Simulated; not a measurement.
## (Li,Ag)NbO3: AgLiNb2O6

A 20-atom cell of (Li,Ag)NbO3 started in the LiNbO3 type structure, site fractions Li 0.500, Ag 0.500, short-range order -0.33 in the first shell of the mixed sites (0 is random, a negative value favours unlike neighbours), space group Pc at the end.

Methods: PBE (plane waves to 420 eV, PAW); HSE06 (plane waves to 420 eV, PAW). Geometries and values that name no level are of the first. No spin–orbit coupling; the runs are not spin-polarised; PBE gaps are too small against experiment. Its k-point mesh 4×4×3, Fermi–Dirac width 0.01 eV. HSE06 ran on meshes of its own (3×3×2); its edges and gaps are taken over the mesh and over extra points off it, mostly where PBE has its edges.

volume per atom: 12.17 Å³
Nb–O bonds: 2.033 Å on average, from 1.837 to 2.324 (24)
Ag–Nb bonds: 3.410 Å on average, from 3.306 to 3.643 (16)
Li–Nb bonds: 3.209 Å on average, from 2.969 to 3.479 (10)
Li–O bonds: 2.143 Å on average, from 2.062 to 2.234 (8)
check of the structure type: not passed: over a tenth of the atoms count other neighbours than the ideal type within 1.2 times their shortest bond (scaled by covalent radii), so no mixing enthalpy is given
PBE gap over the mesh and listed points off it: 2.12 eV
HSE06 gap (3×3×2 mesh): 3.48 eV

```
CELL_PARAMETERS angstrom
      2.70994    -4.69376     0.00000
      2.69239     1.55445     4.65131
     -5.58119    -3.22230     4.80346
ATOMIC_POSITIONS crystal
  Li 0.01933 0.44634 0.68084
  Ag 0.49671 0.01326 0.25632
  Li 0.98067 0.44634 0.18084
  Ag 0.50329 0.01326 0.75632
  Nb 0.99750 0.99912 0.99768
  Nb 0.51366 0.50501 0.49056
  Nb 0.00250 0.99912 0.49768
  Nb 0.48634 0.50501 0.99056
  O  0.73602 0.24855 0.56380
  O  0.19401 0.72880 0.06414
  O  0.21830 0.32001 0.48503
  O  0.69818 0.81591 0.98623
  O  0.07322 0.03590 0.77219
  O  0.59833 0.51870 0.26900
  O  0.80599 0.72880 0.56414
  O  0.26398 0.24855 0.06380
  O  0.30182 0.81591 0.48623
  O  0.78170 0.32001 0.98503
  O  0.92678 0.03590 0.27219
  O  0.40167 0.51870 0.76900
```
